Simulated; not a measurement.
An input (Kohn–Sham DFT with the PBEsol functional, run with PAW and 420 eV plane waves, spin-orbit coupling left out):

Input:
```yaml
crystal:
  lattice:
    - [0.0953349783, 2.8373505457, 2.8373505457]
    - [2.932685524, 0, 2.932685524]
    - [2.8373505457, 2.8373505457, 0.0953349783]
  atoms:
    - { symbol: As, position: [0.25, 0.25, 0.25] }
    - { symbol: Al, position: [0, 0, 0] }
basis: { ecutwfc: 420, ecutrho_ratio: 4, xc_grid: 2, fft_grid_basis: typed }
kpoints: { mp_grid: { grid: [10, 10, 10] } }
hamiltonian:
  xc: pbesol
  dispersion: none
  pseudopotentials: { kind: paw }
scf: { occupations: { method: fermi_dirac, width: 0.05 }, convergence: { dr2_threshold: 0.0000000002 } }
relax: { f_tol: 0.005, max_steps: 50 }
output: { forces: true, stress: true }
checkpoint: { write: state.ck, write_every: 1000 }
```

Q: Which symmetry and how many k-points will the program report, and about how many plane waves at Γ?

A: Space group Imm2 (ITA 44) with 4 operations, k-points 171 of 1000, and 889 plane waves at Γ.

The cells carry an imposed strain or load. No phonon test of stability was made. The cell was made from AlAs in the zinc blende structure (space group F-43m, No. 216) by this change: tensor shear ε_xz = +3.36 %.
